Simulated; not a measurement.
Starting structure for CO on the 1x1 (111) surface of fcc Rh, one in a 1x1 cell, started at the site 'bridge Rh-Rh (span 2.7 Å)'.

```
CELL_PARAMETERS angstrom
      2.70822     0.00000     0.00000
     -1.35411     2.34539     0.00000
      0.00000     0.00000    26.00000
ATOMIC_POSITIONS crystal
  Rh 0.33333 0.66667 0.37435
  Rh 0.66667 0.33333 0.45810
  Rh 0.00000 0.00000 0.54190
  Rh 0.33333 0.66667 0.62565
  C  0.33333 0.16667 0.71642
  O  0.33333 0.16667 0.76065
```

Computed with PBE (plane waves to 420 eV, PAW).

Set-up: 6 atoms, 6.5 Å thick at the start under the adsorbate (thin: gaps and levels are the slab's own); mesh 12x12x1; 0.1 eV smearing; dipole correction on; 2 atoms held, the rest relaxed; held to the start's symmetry, so lower structures may exist; no spin, no spin-orbit, no U, no dispersion correction. Held atoms (counted from 1): 1, 2.

Which atoms move most when this structure relaxes, how far, and what energy is gained?

the energy falls by 1.52 eV. At the end it is bonded to 3 Rh. In PBE it is, or lies within 0.03 eV of, the lowest of the starts that converged. Moves over a fifth of the largest (Å, atoms counted from 1):

```json
[
 {"atom": "C5", "Δx": "0.68", "Δy": "0.39", "Δz": "-0.75"},
 {"atom": "O6", "Δx": "0.68", "Δy": "0.39", "Δz": "-0.73"}
]
```

Path of the relaxation:

```tsv
step	E − E_final (eV)	largest force component (eV/Å)
1	1.518	1.044
3	0.361	2.547
4	0.093	1.248
7	0.048	0.086
9	0.041	0.163
11	0.015	0.165
12	0.003	0.184
14	0.000	0.011
```
